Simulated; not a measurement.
Pair distribution function (Li-O) of Li3OCl (antiperovskite; a metastable compound), cell Li81Cl27O27, begun in the crystal structure [in the run: it stayed crystalline; mean temperature 296 K (target 300 K); density 1.99 g/cm³; Γ point only, which a denser mesh shifts by -0.1 GPa in pressure and 0.00 eV/Å in forces], from MD at 296 K. Level of theory: PBE (plane waves, PAW). Volume per atom 12.07 Å³, mean pressure -0.1 GPa.

```
r (Å)  g(r)
-----  ----
1.18   0.00
1.22   0.00
1.26   0.00
1.30   0.00
1.34   0.00
1.38   0.00
1.42   0.00
1.46   0.00
1.50   0.00
1.54   0.00
1.58   0.00
1.62   0.00
1.66   0.00
1.70   0.03
1.74   0.30
1.78   1.04
1.82   2.99
1.86   6.21
1.90   9.40
1.94   11.1
1.98   10.5
2.02   8.16
2.06   5.61
2.10   3.22
2.14   1.87
2.18   0.87
2.22   0.39
2.26   0.18
2.30   0.06
2.34   0.02
2.38   0.01
2.42   0.00
2.46   0.00
2.50   0.00
2.54   0.00
2.58   0.00
2.62   0.00
2.66   0.00
2.70   0.00
2.74   0.00
2.78   0.00
2.82   0.00
2.86   0.00
2.90   0.00
2.94   0.00
2.98   0.00
3.02   0.00
3.06   0.00
3.10   0.00
3.14   0.00
3.18   0.00
3.22   0.00
3.26   0.00
3.30   0.00
3.34   0.00
3.38   0.00
3.42   0.00
3.46   0.00
3.50   0.00
3.54   0.00
3.58   0.00
3.62   0.00
3.66   0.00
3.70   0.00
3.74   0.00
3.78   0.00
3.82   0.01
3.86   0.02
3.90   0.05
3.94   0.10
3.98   0.22
4.02   0.43
4.06   0.67
4.10   1.07
4.14   1.58
4.18   2.31
4.22   3.02
4.26   3.85
4.30   4.46
4.34   4.80
4.38   5.00
4.42   4.80
4.46   4.38
4.50   3.75
4.54   3.01
4.58   2.29
4.62   1.64
4.66   1.09
4.70   0.65
4.74   0.40
```

Problem. From these data, give where the first shell ends and the number of neighbours in it.

Solution. g is nil from 2.4 to 3.8 Å, so any cut there serves; 2.0 O round each Li and 6.0 Li round each O in the shell, from n = 4πρ∫r²g(r)dr.
